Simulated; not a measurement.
**CH4 on the (0001) surface of beta Si3N4 (outer Si closed by NH2 and outer N by H; a constructed slab, bottom: 4 N + 3 Si), one in a cell of 51 Å², started at the site 'top H #2'**

Host crystal: beta Si3N4, with a band gap (PBE, scalar-relativistic without spin-orbit coupling).

These are PBE with D3(BJ) dispersion (plane waves to 420 eV, PAW) values and carry that method's errors.

Slab: 57 atoms, 9.0 Å thick at the start with caps and adatoms under the adsorbate (thin: gaps and levels are the slab's own); k 3x3x1, smearing 0.01 eV, dipole-corrected; 26 atoms held, the rest relaxed; no symmetry held; no spin, no spin-orbit, no U. At the end no host atom lies within bonding distance. In D3-corrected PBE it is, or lies within 0.03 eV of, the lowest of the starts that converged.

```json
{
  "adsorption energy against CH4(g)": "-0.15 eV",
  "gap_of_the_slab_on_its_k_mesh": "3.35 eV",
  "highest_filled_level_below_the_top_vacuum_level": "4.45 eV",
  "change_of_the_step_from_the_bottom_to_the_top_vacuum_level_against_the_clean_slab": "0.046 eV",
  "energy_released_by_relaxation": "0.11 eV",
  "height of the binding atom over the mean of the host atoms within 0.3 Å of the top one": "1.847 Å",
  "nearest_host_atoms_of_the_binding_atom": "H at 2.88 Å, H at 2.99 Å, H at 3.32 Å",
  "largest_move_of_a_host_atom": "0.09 Å",
  "caution": "the clean host was not checked against rearrangement in a larger or rattled cell",
  "note": "in the relaxation the adsorbate left its starting site by 1.3 Å",
  "cost": "around 20 core-minutes (rough)"
}
```

A negative adsorption energy means that the adsorbate is more stable on the surface than in its reference.
